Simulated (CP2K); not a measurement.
**CP2K run on CdI₂ (P-3m1, 9 atoms in the cell): self-consistent single point**

Method: PBE, GPW, DZVP-MOLOPT-SR-GTH basis, GTH-PBE potentials (GTH_POTENTIALS) in CP2K 2026.2.

The input file:

```
&GLOBAL
  PROJECT scf
  RUN_TYPE ENERGY_FORCE
  PRINT_LEVEL MEDIUM
&END GLOBAL
&FORCE_EVAL
  METHOD Quickstep
  STRESS_TENSOR ANALYTICAL
  &DFT
    BASIS_SET_FILE_NAME BASIS_MOLOPT
    POTENTIAL_FILE_NAME GTH_POTENTIALS
    &QS
      METHOD GPW
      EPS_DEFAULT 1E-10
    &END QS
    &MGRID
      CUTOFF 500
      REL_CUTOFF 50
      NGRIDS 5
    &END MGRID
    &SCF
      SCF_GUESS ATOMIC
      EPS_SCF 1E-6
      MAX_SCF 100
      ADDED_MOS 13
      &DIAGONALIZATION
        ALGORITHM STANDARD
      &END DIAGONALIZATION
      &MIXING
        METHOD BROYDEN_MIXING
        ALPHA 0.2
        NBUFFER 12
      &END MIXING
    &END SCF
    &KPOINTS
      SCHEME MONKHORST-PACK 5 5 1
    &END KPOINTS
    &XC
      &XC_FUNCTIONAL PBE
      &END XC_FUNCTIONAL
    &END XC
    &PRINT
      &MO
        EIGENVALUES T
        OCCUPATION_NUMBERS T
        NDIGITS 8
        FILENAME mo
        &EACH
          QS_SCF 0
        &END EACH
        ADD_LAST NUMERIC
      &END MO
      &MULLIKEN ON
      &END MULLIKEN
    &END PRINT
  &END DFT
  &SUBSYS
    &CELL
      A 4.37533200 0.00000000 0.00000000
      B -2.18766600 3.78914800 0.00000000
      C 0.00000000 0.00000000 22.28815600
      PERIODIC XYZ
    &END CELL
    &COORD
      Cd       2.18766819     1.26304807     7.42463053
      Cd      -0.00000219     2.52609993    14.86352547
      Cd       0.00000000     0.00000000     0.00000000
      I       -0.00000219     2.52609993     1.75786686
      I        2.18766819     1.26304807    20.53028914
      I       -0.00000219     2.52609993     9.17603383
      I        2.18766819     1.26304807    13.11212217
      I        0.00000000     0.00000000     5.67010689
      I        0.00000000     0.00000000    16.61804911
    &END COORD
    &KIND Cd
      BASIS_SET DZVP-MOLOPT-SR-GTH-q12
      POTENTIAL GTH-PBE-q12
    &END KIND
    &KIND I
      BASIS_SET DZVP-MOLOPT-SR-GTH-q7
      POTENTIAL GTH-PBE-q7
    &END KIND
  &END SUBSYS
  &PRINT
    &FORCES ON
    &END FORCES
    &STRESS_TENSOR ON
    &END STRESS_TENSOR
  &END PRINT
&END FORCE_EVAL
```

Log, with long lists cut:

```
 GLOBAL| Method name                                                        CP2K
 GLOBAL| Project name                                                        scf
 GLOBAL| Run type                                                   ENERGY_FORCE

 CELL| Volume [angstrom^3]:                                           369.510446
 CELL| Vector a [angstrom]:       4.375     0.000     0.000   |a| =     4.375332
 CELL| Vector b [angstrom]:      -2.188     3.789     0.000   |b| =     4.375331
 CELL| Vector c [angstrom]:       0.000     0.000    22.288   |c| =    22.288156
 CELL| Angle (b,c), alpha [degree]:                                    90.000000
 CELL| Angle (a,c), beta  [degree]:                                    90.000000
 CELL| Angle (a,b), gamma [degree]:                                   120.000004
 CELL| Numerically orthorhombic:                                              NO
 CELL| Periodicity                                                           XYZ

 DFT| Spin restricted Kohn-Sham (RKS) calculation                            RKS
 DFT| Multiplicity                                                             1
 DFT| Number of spin states                                                    1
 DFT| Charge                                                                   0
 DFT| XC density smoothing                                                  NONE
 DFT| XC derivatives                                                          PW

 QS| Method:                                                                 GPW
 QS| Density plane wave grid type                        NON-SPHERICAL FULLSPACE
 QS| Number of grid levels:                                                    5
 QS| Density cutoff [a.u.]:                                                250.0
 QS| Multi grid cutoff [a.u.]: 1) grid level                               250.0
   [... lines left out ...]
 BRILLOUIN| Wavefunction type                                            COMPLEX
 BRILLOUIN| List of Kpoints [2 Pi/Bohr]                                       13
 BRILLOUIN| Number           Weight            X              Y              Z
 BRILLOUIN|     1           0.08000       -0.40000       -0.40000        0.00000
 BRILLOUIN|     2           0.08000       -0.40000       -0.20000        0.00000
 BRILLOUIN|     3           0.08000       -0.40000        0.00000        0.00000
   [... 10 lines left out ...]
 *******************************************************************************

 Extrapolation method: initial_guess

 Re-scaling the density matrix to get the right number of electrons
                  # Electrons              Trace(P)               Scaling factor
                           78                78.000                        1.000

 Number of electrons:                                                         78
 Number of occupied orbitals:                                                 39
 Number of molecular orbitals:                                                52

 Number of orbital functions:                                                153
 Number of independent orbital functions:                                    153
 SCF WAVEFUNCTION OPTIMIZATION

  Step     Update method      Time    Convergence         Total energy    Change
     1 NoMix/Diag. 0.20E+00      -     1.66729546      -207.3638177092 -2.07E+02
     2 Broy./Diag. 0.20E+00      -     0.05643365      -207.3678960409 -4.08E-03
     3 Broy./Diag. 0.20E+00      -     0.12822907      -207.3339024614  3.40E-02
     4 Broy./Diag. 0.20E+00      -     0.00376688      -207.3012871489  3.26E-02
     5 Broy./Diag. 0.20E+00      -     0.00665120      -207.2506937506  5.06E-02
     6 Broy./Diag. 0.20E+00      -     0.00075508      -207.2311316631  1.96E-02
     7 Broy./Diag. 0.20E+00      -     0.00069662      -207.2200037185  1.11E-02
   [... 5 lines left out ...]
    13 Broy./Diag. 0.20E+00      -     0.00000751      -207.2113188637  1.02E-04
    14 Broy./Diag. 0.20E+00      -     0.00000119      -207.2112660463  5.28E-05
    15 Broy./Diag. 0.20E+00      -     0.00000449      -207.2112763139 -1.03E-05
    16 Broy./Diag. 0.20E+00      -     0.00000222      -207.2112822062 -5.89E-06
    17 Broy./Diag. 0.20E+00      -     0.00000056      -207.2112818422  3.64E-07
  *** SCF run converged in    17 steps ***

  Electronic density on regular grids:        -77.9999999952        0.0000000048
  Core density on regular grids:               77.9999999864       -0.0000000136
  Total charge density on r-space grids:       -0.0000000087
  Total charge density g-space grids:          -0.0000000087

  Overlap energy of the core charge distribution:               0.00000000003418
  Self energy of the core charge distribution:               -369.67240212913208
  Core Hamiltonian energy:                                    101.91918986382449
  Hartree energy:                                              93.93385484498292
  Exchange-correlation energy:                                -33.39192442187052

  Total energy:                                              -207.21128184216101

                     Mulliken Population Analysis

 #  Atom  Element  Kind  Atomic population                           Net charge
       1     Cd       1         11.987695                              0.012305
       2     Cd       1         11.987695                              0.012305
       3     Cd       1         11.984540                              0.015460
       4     I        2          7.008109                             -0.008109
       5     I        2          7.008109                             -0.008109
       6     I        2          7.007057                             -0.007057
       7     I        2          7.007057                             -0.007057
       8     I        2          7.004869                             -0.004869
       9     I        2          7.004869                             -0.004869
 # Total charge                             78.000000                 -0.000000

 ENERGY| Total FORCE_EVAL ( QS ) energy [hartree]           -207.211278735346752

 FORCES| Atomic forces [hartree/bohr]
 FORCES|   Atom     x               y               z               |f|
 FORCES|      1 -9.21553211E-08  5.29969239E-08 -1.72149635E-04   1.72149668E-04
 FORCES|      2  9.21552649E-08 -5.30308227E-08  1.72150190E-04   1.72150223E-04
 FORCES|      3  3.78616414E-15  6.75604339E-11  3.20926013E-10   3.27960239E-10
 FORCES|      4  1.82242075E-08 -1.21607211E-08 -3.26755694E-03   3.26755694E-03
 FORCES|      5 -1.82242622E-08  1.20367085E-08  3.26755715E-03   3.26755715E-03
 FORCES|      6  3.45782724E-08 -1.87625416E-08 -2.79249042E-03   2.79249042E-03
 FORCES|      7 -3.45783218E-08  1.87789598E-08  2.79249003E-03   2.79249003E-03
 FORCES|      8  2.79075143E-08 -1.69120625E-08  2.93922324E-03   2.93922324E-03
 FORCES|      9 -2.79075139E-08  1.69859662E-08 -2.93922394E-03   2.93922394E-03
 FORCES| Sum    -1.56209326E-13 -2.90242029E-14 -4.03816910E-12
 FORCES| Total atomic force                                       4.04129354E-12

 STRESS| Analytical stress tensor [bar]
 STRESS|                        x                   y                   z
 STRESS|      x       -5.17343968024E+03   2.04464161305E-01   5.15985538738E-02
 STRESS|      y        2.04464161305E-01  -5.17316730103E+03  -2.78624348301E-02
 STRESS|      z        5.15985538738E-02  -2.78624348301E-02  -5.03942820247E+03
 STRESS| 1/3 Trace                                            -5.12867839458E+03
```

The run converged in 17 iterations.

The starting cell comes from a database of computed structures (which also holds hypothetical and non-ambient phases and stackings), without a prior relaxation at this level. Its lattice was rescaled by a random factor within 2.5 % of one. Values carry the incompleteness of an atom-centred basis.

Cost on one core of a shared machine: roughly 50 s.
